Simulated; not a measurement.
Take NiTe2 in the CdI2 type structure (space group P-3m1, No. 164; not spin-polarised; layered, stacked along the Cartesian z axis; relaxed with 0.1 eV smearing) as the base.

```
CELL_PARAMETERS angstrom
      3.84850     0.00000     0.00000
     -1.92425     3.33290     0.00000
      0.00000     0.00000     5.28935
ATOMIC_POSITIONS crystal
  Ni 0.00000 0.00000 0.00000
  Te 0.33333 0.66667 0.24633
  Te 0.66667 0.33333 0.75367
```

Method: r2SCAN+rVV10/PAW, no spin-orbit coupling.

For the base:

```
Item       Result
--------  -------
Pressure  0.0 GPa
```

It is then changed as follows: the cell is scaled by 1.0498 in all directions, atoms relaxed at fixed cell.

**Question.** Estimate the effect on the pressure, largest internal atomic displacement and energy relative to the base.

**Answer.** The pressure (mean of the normal stresses, compression positive) goes from zero to -6.3 GPa; the largest internal atomic displacement amounts to 0.114 Å; the energy rises by 80 meV/atom.

The cells carry an imposed strain or load. Stability against distortions was not tested. Starting moments died away, wholly or in part, for the base; another magnetic solution may exist. The final runs are not spin-polarised.
